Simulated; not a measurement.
## Cubic perovskite TlCdF₃: lattice parameter a by level of theory

No measured value is used here.

**Question.** Put these levels in order of the lattice parameter a that they give for cubic perovskite TlCdF₃, smallest first: LDA, PBE, PBE0, r²SCAN.

**Answer.** LDA (4.321 Å), r²SCAN (4.409 Å), PBE0 (4.445 Å), PBE (4.489 Å)

Density-functional levels without +SOC have no spin–orbit coupling. PBE, r²SCAN, LDA, PBE0: the relaxation could not lower the start's symmetry, so the cell can be a saddle point above a distorted one. Cutoffs and k meshes differ between the levels. The program's density-functional and Hartree–Fock values are scalar-relativistic unless marked +SOC, with PAW data made under PBE.
